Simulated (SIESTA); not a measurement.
# Worked example: self-consistent single point of CrPbO3 (Pm-3m, 5 atoms in the cell) in SIESTA

Method of the run: LDA PW92, numerical atomic orbitals DZP, PseudoDojo LDA standard norm-conserving potentials (rewritten from UPF to PSML) (SIESTA).

Input as run:

```
# files in the folder: Cr.psml Pb.psml O.psml (PseudoDojo LDA standard)
SystemName  CrPbO3
SystemLabel CrPbO3

NumberOfAtoms                5
NumberOfSpecies              3
%block ChemicalSpeciesLabel
  1 24 Cr
  2 82 Pb
  3 8 O
%endblock ChemicalSpeciesLabel
LatticeConstant              3.961714 Ang
%block LatticeVectors
     1.000000000    0.000000000    0.000000000
     0.000000000    1.000000000    0.000000000
     0.000000000    0.000000000    1.000000000
%endblock LatticeVectors
AtomicCoordinatesFormat      Fractional
%block AtomicCoordinatesAndAtomicSpecies
     0.000000000    0.000000000    0.000000000  1
     0.500000000    0.500000000    0.500000000  2
     0.000000000    0.000000000    0.500000000  3
     0.500000000    0.000000000    0.000000000  3
     0.000000000    0.500000000    0.000000000  3
%endblock AtomicCoordinatesAndAtomicSpecies

XC.functional                LDA
XC.authors                   PW92
PAO.BasisSize                DZP
PAO.EnergyShift              0.01 Ry
MeshCutoff                   400 Ry
%block kgrid.MonkhorstPack
    8   0   0  0.0
    0   8   0  0.0
    0   0   8  0.0
%endblock kgrid.MonkhorstPack
OccupationFunction           MP
OccupationMPOrder            0
ElectronicTemperature        50.0 meV
Spin                         polarized
%block DM.InitSpin
  1 +3.00
  2 +0.00
  3 +0.00
  4 +0.00
  5 +0.00
%endblock DM.InitSpin

MaxSCFIterations             150
SCF.Mixer.Method             Pulay
SCF.Mixer.Weight             0.1
SCF.Mixer.History            8
SCF.DM.Tolerance             1.0E-05
Diag.ParallelOverK           true
WriteForces                  true
Charge.Mulliken              end
```

Log, with long lists cut:

```
reinit: Reading from file input.fdf

reinit: System Name: CrPbO3
reinit: System Label: CrPbO3

NOTE on units for spin output:
{S} is the spin magnetic moment, in units of the Bohr magneton,
assuming a g-factor for the electron spin of exactly 2.
The spin magnetic moment is then numerically equal to the charge inbalance,
in units of electrons, between the spin-up and -down channels.

coor:   Atomic-coordinates input format  =     Fractional

siesta: Atomic coordinates (Bohr) and species
siesta:      0.00000   0.00000   0.00000  1        1
siesta:      3.74328   3.74328   3.74328  2        2
siesta:      0.00000   0.00000   3.74328  3        3
siesta:      3.74328   0.00000   0.00000  3        4
siesta:      0.00000   3.74328   0.00000  3        5

siesta: System type = bulk

initatomlists: Number of atoms, orbitals, and projectors:      5    76    75

siesta: ******************** Simulation parameters ****************************
redata: Spin configuration                          = collinear
redata: Time-Reversal Symmetry                      = T
redata: Number of Atomic Species                    =        3
redata: Mesh Cutoff                                 =   400.0000 Ry
redata: Net charge of the system                    =     0.0000 |e|
redata: Min. number of SCF Iter                     =        0
redata: Max. number of SCF Iter                     =      150
redata: SCF convergence failure will abort job
redata: SCF mix quantity                            = Hamiltonian
redata: Mix DM or H after convergence               =   F
redata: Recompute H after scf cycle                 =   F
redata: Mix DM in first SCF step                    =   T
redata: No kicks to SCF
redata: DM Mixing Weight for Kicks                  =     0.5000
redata: Require Harris convergence for SCF          =   F
redata: Harris energy tolerance for SCF             =     0.000100 eV
   [... lines left out ...]
diag: Used triangular part                          = Lower
diag: Absolute tolerance                            =  0.100E-15
diag: Orthogonalization factor                      =  0.100E-05
diag: Memory factor                                 =  1.0000

superc: Internal auxiliary supercell:     5 x     5 x     5  =     125
superc: Number of atoms, orbitals, and projectors:    625   9500   9375

                        Single-point calculation

superc: Internal auxiliary supercell:     5 x     5 x     5  =     125
superc: Number of atoms, orbitals, and projectors:    625   9500   9375

outcell: Unit cell vectors (Ang):
        3.961714    0.000000    0.000000
        0.000000    3.961714    0.000000
        0.000000    0.000000    3.961714

outcell: Cell vector modules (Ang)   :    3.961714    3.961714    3.961714
outcell: Cell angles (23,13,12) (deg):     90.0000     90.0000     90.0000
outcell: Cell volume (Ang**3)        :     62.1798
new_DM -- step:     1
Initializing Density Matrix...

Attempting to read DM from file... Failed...
DM filled with atomic data (user-defined):

InitMesh: MESH = 48 x 48 x 48 = 110592
InitMesh: Mesh cutoff (required, used) =   400.000   405.712 Ry

stepf: Methfessel-Paxton step function
       Using Hermite-Gauss polynomials of order  0
        iscf     Eharris(eV)        E_KS(eV)     FreeEng(eV)     dDmax    Ef(eV) dHmax(eV)
   scf:    1    -5425.320427    -5594.912419    -5594.916507  0.701070 -0.664599 54.771982
     spin moment: {S} , |S| = {        0.0        0.0    0.20669 }     0.20669
   scf:    2    -5707.381362    -5665.292403    -5665.296897  0.493960 -2.725444 19.020586
     spin moment: {S} , |S| = {        0.0        0.0    2.00000 }     2.00000
   scf:    3    -5682.609051    -5676.588631    -5676.593321  0.127850 -4.346674  5.399288
     spin moment: {S} , |S| = {        0.0        0.0    2.00000 }     2.00000
   scf:    4    -5675.356590    -5677.120415    -5677.125779  0.079319 -4.913045  3.367960
     spin moment: {S} , |S| = {        0.0        0.0    1.95185 }     1.95185
   scf:    5    -5649.196175    -5668.859482    -5668.864056  0.140241 -3.103586 16.340691
     spin moment: {S} , |S| = {        0.0        0.0    2.00000 }     2.00000
   scf:    6    -5680.943971    -5677.524271    -5677.529554  0.131186 -4.569318  2.886241
   [... lines left out ...]
   scf:   20    -5677.768305    -5677.768332    -5677.774007  0.000644 -4.842657  0.000702
     spin moment: {S} , |S| = {        0.0        0.0    2.00000 }     2.00000
   scf:   21    -5677.768334    -5677.768333    -5677.774007  0.000043 -4.842411  0.001033
     spin moment: {S} , |S| = {        0.0        0.0    2.00000 }     2.00000
   scf:   22    -5677.768333    -5677.768333    -5677.774007  0.000015 -4.842529  0.000487
     spin moment: {S} , |S| = {        0.0        0.0    2.00000 }     2.00000
   scf:   23    -5677.768334    -5677.768334    -5677.774007  0.000041 -4.842395  0.001487
     spin moment: {S} , |S| = {        0.0        0.0    2.00000 }     2.00000
   scf:   24    -5677.768333    -5677.768333    -5677.774007  0.000024 -4.842496  0.000130
     spin moment: {S} , |S| = {        0.0        0.0    2.00000 }     2.00000
   scf:   25    -5677.768333    -5677.768333    -5677.774007  0.000005 -4.842472  0.000070
     spin moment: {S} , |S| = {        0.0        0.0    2.00000 }     2.00000
SCF Convergence by DM+H criterion
max |DM_out - DM_in|         :     0.0000049314
max |H_out - H_in|      (eV) :     0.0000704689
SCF cycle converged after 25 iterations

Using DM_out to compute the final energy and forces

siesta: E_KS(eV) =            -5677.7683

siesta: E_KS - E_eggbox =     -5677.7683

siesta: Atomic forces (eV/Ang):
     1    0.000000    0.000000   -0.000000
     2   -0.000000   -0.000000   -0.000000
     3   -0.000000   -0.000000    0.000000
     4   -0.000000   -0.000000    0.000000
     5    0.000000   -0.000000    0.000000
   Tot   -0.000000   -0.000000   -0.000000
   Max    0.000000
   Res    0.000000    sqrt( Sum f_i^2 / 3N )
   Max    0.000000    constrained

Stress tensor Voigt[x,y,z,yz,xz,xy] (kbar):      228.79      228.79      228.79       -0.00       -0.00       -0.00
(Free)E + p*V (eV/cell)    -5686.6534
Target enthalpy (eV/cell)    -5677.7740

siesta: Program's energy decomposition (eV):
siesta: Ebs     =      -972.401527
siesta: Eions   =      7242.955838
siesta: Ena     =       649.323057
siesta: Ekin    =      2862.344886
siesta: Enl     =      -780.824802
siesta: Eso     =         0.000000
siesta: Edftu   =         0.000000
siesta: DEna    =        51.736153
siesta: DUscf   =         4.534132
siesta: DUext   =         0.000000
siesta: Ex      =     -1112.152354
siesta: Ec      =      -109.773567
siesta: Exc     =     -1221.925921
siesta: Eharris =     -5677.768333
siesta: Etot    =     -5677.768333
siesta: FreeEng =     -5677.774007

siesta: Stress tensor (static) (eV/Ang**3):
siesta:     0.142802   -0.000000   -0.000000
siesta:    -0.000000    0.142802   -0.000000
siesta:    -0.000000   -0.000000    0.142802

siesta: Cell volume =         62.179806 Ang**3

siesta: Pressure (static):
siesta:                Solid            Molecule  Units
siesta:          -0.00155531         -0.00155531  Ry/Bohr**3
siesta:          -0.14280185         -0.14280185  eV/Ang**3
siesta:        -228.79379309       -228.79379310  kBar

mulliken: Atomic and Orbital Populations:

mulliken: Spin DOWN

Species: Cr
Atom  Qatom  Qorb
               3s      4s      4s      3py     3pz     3px     4py     4pz
   [... lines left out ...]

              0.053   0.012   0.053

Species: Pb
Atom  Qatom  Qorb
               6s      6s      6py     6pz     6px     6py     6pz     6px
               5dxy    5dyz    5dz2    5dxz    5dx2-y2 6dxy    6dyz    6dz2
               6dxz    6dx2-y2
   2  6.818   0.924   0.033   0.212   0.212   0.212  -0.015  -0.015  -0.015
              0.999   0.999   0.993   0.999   0.993   0.068   0.068   0.041

              0.068   0.041

Species: O
Atom  Qatom  Qorb
               2s      2s      2py     2pz     2px     2py     2pz     2px
               3Pdxy   3Pdyz   3Pdz2   3Pdxz   3Pdx2-y2
   3  3.188   0.834   0.039   0.792   0.751   0.792  -0.016  -0.000  -0.016
              0.002   0.002   0.005   0.002   0.001
   4  3.188   0.834   0.039   0.792   0.792   0.751  -0.016  -0.016  -0.000
              0.002   0.002   0.002   0.002   0.004
   5  3.188   0.834   0.039   0.751   0.792   0.792  -0.000  -0.016  -0.016
              0.002   0.002   0.002   0.002   0.004

mulliken: Qtot =       22.000

Mulliken Atomic Populations:
Atom #   charge [q] valence [e]      Sz [e]  Species
     1     0.581965   13.418035    2.181712  Cr
     2     0.389737   13.610263   -0.025817  Pb
     3    -0.323901    6.323901   -0.051965  O
     4    -0.323901    6.323901   -0.051965  O
     5    -0.323901    6.323901   -0.051965  O
 Total     0.000000                2.000000
```

The run converged in 25 iterations.

The starting cell comes from a database of computed structures (which also holds hypothetical and non-ambient phases and stackings), without a prior relaxation at this level. Its lattice was rescaled by a random factor within 2.5 % of one. With one magnetic atom in the cell only a parallel order is possible. Values carry the incompleteness of an atom-centred basis. With a pressure of about -23 GPa the cell is away from its equilibrium volume at this level.

Cost on one core of a shared machine: roughly 2 min.
